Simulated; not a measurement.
Starting structure for the (000-1) surface of 4H silicon carbide, from a spin-polarised start, C-terminated, 2x2 cell from a buckled start (bottom of the slab: 4 H on 4 bottom sites).

```yaml
crystal:
  lattice:
    - [6.18818, 0.00000, 0.00000]
    - [-3.09409, 5.35912, 0.00000]
    - [0.00000, 0.00000, 26.00000]
  atoms:
    - { symbol: Si, position: [0.33333, 0.16667, 0.36549] }
    - { symbol: Si, position: [0.83333, 0.16667, 0.36549] }
    - { symbol: Si, position: [0.33333, 0.66667, 0.36549] }
    - { symbol: Si, position: [0.83333, 0.66667, 0.36549] }
    - { symbol: C, position: [0.00000, 0.00000, 0.38988] }
    - { symbol: C, position: [0.50000, 0.00000, 0.38988] }
    - { symbol: C, position: [0.00000, 0.50000, 0.38988] }
    - { symbol: C, position: [0.50000, 0.50000, 0.38988] }
    - { symbol: Si, position: [0.00000, 0.00000, 0.46291] }
    - { symbol: Si, position: [0.50000, 0.00000, 0.46291] }
    - { symbol: Si, position: [0.00000, 0.50000, 0.46291] }
    - { symbol: Si, position: [0.50000, 0.50000, 0.46291] }
    - { symbol: C, position: [0.16667, 0.33333, 0.48703] }
    - { symbol: C, position: [0.66667, 0.33333, 0.48703] }
    - { symbol: C, position: [0.16667, 0.83333, 0.48703] }
    - { symbol: C, position: [0.66667, 0.83333, 0.48703] }
    - { symbol: Si, position: [0.16667, 0.33333, 0.56028] }
    - { symbol: Si, position: [0.66667, 0.33333, 0.56028] }
    - { symbol: Si, position: [0.16667, 0.83333, 0.56028] }
    - { symbol: Si, position: [0.66667, 0.83333, 0.56028] }
    - { symbol: C, position: [0.00000, 0.00000, 0.58467] }
    - { symbol: C, position: [0.50000, 0.00000, 0.58467] }
    - { symbol: C, position: [0.00000, 0.50000, 0.58467] }
    - { symbol: C, position: [0.50000, 0.50000, 0.58467] }
    - { symbol: Si, position: [0.00000, 0.00000, 0.65770] }
    - { symbol: Si, position: [0.50000, 0.00000, 0.65770] }
    - { symbol: Si, position: [0.00000, 0.50000, 0.65770] }
    - { symbol: Si, position: [0.50000, 0.50000, 0.65770] }
    - { symbol: C, position: [0.33333, 0.16667, 0.68182] }
    - { symbol: C, position: [0.83333, 0.16667, 0.68182] }
    - { symbol: C, position: [0.33222, 0.67413, 0.67605] }
    - { symbol: C, position: [0.84421, 0.67226, 0.69144] }
    - { symbol: H, position: [0.33333, 0.16667, 0.30856] }
    - { symbol: H, position: [0.83333, 0.16667, 0.30856] }
    - { symbol: H, position: [0.33333, 0.66667, 0.30856] }
    - { symbol: H, position: [0.83333, 0.66667, 0.30856] }
```

The numbers are results of PBE (plane waves to 420 eV, PAW), not measurements.

Model: 36-atom slab, 10.0 Å thick at the start with caps and adatoms (thin: gaps and levels are the slab's own), 5x5x1 mesh, Fermi-Dirac 0.025 eV, dipole correction, 8 atoms held, the rest relaxed; held to the start's symmetry, so lower structures may exist; spin-polarised from one start with parallel moments (other orders not tried), no spin-orbit, no U. Held atoms (counted from 1): 1, 2, 3, 4, 5, 6, 7, 8.

Task: Which atoms move most when this structure relaxes, how far, and what energy is gained?

Result: the energy falls by 1.73 eV. In PBE it is, or lies within 0.01 eV a 1x1 cell of, the lowest of the 2 structures of its composition computed so far; subsurface sites and larger cells were not tried. Moves over a fifth of the largest (Å, atoms counted from 1):

```csv
atom,Δx,Δy,Δz
C32,-0.05,-0.03,-0.42
C29,0.00,0.00,-0.17
C30,0.00,0.00,-0.17
```

Path of the relaxation:

```csv
step,E − E_final (eV)
1,1.725
2,0.420
3,0.007
4,0.000
5,0.000
```
